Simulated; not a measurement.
Given:

```xyz
2
Lattice="4.6914 0.0000 0.0000 0.0000 6.6346 0.0000 2.3457 3.3173 2.5406" Properties=species:S:1:pos:R:3 pbc="T T T"
Ba     0.0000     0.0000     0.0000
Te     0.0000     3.3173     0.0000
```

No spin polarisation.

The values are results of PBEsol, no spin-orbit coupling, not measurements. k-mesh 8×8×8 (Γ-centred); smearing 0.05 eV (Fermi–Dirac).

### Question
What smallest direct gap does the calculation give?

### Answer
1.56 eV.

### Question
What band gap does the calculation give?

### Answer
1.22 eV.

### Question
Predict the valence-band top at Γ (three highest levels, from the VBM).

### Answer
0.00, -0.01, -0.25 eV.

### Question
Predict the pressure (mean of the normal stresses, compression positive).

### Answer
2.12 GPa.

Spin-orbit coupling, missing from the scalar runs, can matter with Te. The cells carry an imposed strain or load. Whether these cells are dynamically stable was not tested. The cell was made from BaTe in the rock salt structure (space group Fm-3m, No. 225) by this change: biaxial strain −4.42 %, plane normal [110], relaxed out of plane.
